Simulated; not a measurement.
We consider rock-salt LaSe, described by r²SCAN+rVV10 (PAW).

Settings: plane-wave cutoff 560 eV, 16×16×16 k mesh, Fermi–Dirac smearing 0.05 eV, scalar-relativistic PAW data made under PBE.

Pressure at four volumes; x = ln(V/28.102 Å³). One pressure is withheld.

```tsv
V (Å³/atom)	x	P (GPa)
26.415	-0.0619	?
26.978	-0.0408	3.38
28.102	0.0000	0.00
29.788	0.0583	-3.86
```

Pass a parabola P(x) through the three rows shown, estimate the bulk modulus and its pressure derivative near zero pressure, and predict the withheld pressure.

Slopes between the rows: (0.00 − (3.38))/(0.0000 − (-0.0408)) = -82.84 and (-3.86 − (0.00))/(0.0583 − (0.0000)) = -66.21 GPa. Their difference over the span 0.0991 is c = 16.63/0.0991 = 167.8 GPa, so P(x) = 3.38 + (-82.84)(x − (-0.0408)) + 167.8 (x − (-0.0408))(x − (0.0000)). At the middle row B = −dP/dx = −[-82.84 + 167.8 × 0.0408] = 76.0 GPa, and B′ = dB/dP = 2c/B = 4.4. At x = -0.0619 the parabola gives 5.35 GPa; the run gives 5.37 GPa. The Birch–Murnaghan fit to the energies at all volumes has B0 = 75.6 GPa and B′ = 4.5.

Spin–orbit coupling is not included; it can open a gap where bands touch, and shift volumes and moduli.
